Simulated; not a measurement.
Most stable of the computed structures of the (100) surface of alpha tin (Sn plane on top) against the chemical potentials. Δμ(H) counts from half an H2 molecule at 0 K. Candidates: p(2x1) symmetric dimers; p(2x2) alternately buckled dimers; p(2x1) buckled dimers; ideal bulk-terminated 1x1; 1x1 symmetric dihydride; 2x1 dimers with one H each; 3x1 monohydride and dihydride rows; 1x1 canted dihydride. Reservoirs: Sn: beta tin. These are constructed structures in small cells; real faces may alloy, dewet or reconstruct in larger ones, and not all known structures of such faces are among them: the 2x1 monohydride (dimers with an H on each atom) is left out, and could displace the lowest structure where hydrogen is plentiful. Slabs of about 12 Å, Fermi-Dirac smearing of 0.025 eV. Bottom of the slabs: dihydride, held. Relaxed from the named starts with such symmetry as they have, on meshes of like density; energies extrapolated to zero smearing; spin only where a row says so; no spin-orbit coupling, no U. Brackets mark spin-polarised runs, whose order is one that fits the cell.

These are PBE (plane waves to 420 eV, PAW) values and carry that method's errors.

```tsv
Δμ(H) (eV)	lowest structure
-2.0	[?]
-1.5	[?]
-1.0	p(2x2) alternately buckled dimers
-0.5	p(2x2) alternately buckled dimers
0.0	[?]
```

**Question.** Some entries are withheld; supply them.

**Answer.** 
- -2.0, lowest structure: p(2x2) alternately buckled dimers
- -1.5, lowest structure: p(2x2) alternately buckled dimers
- 0.0, lowest structure: 3x1 monohydride and dihydride rows
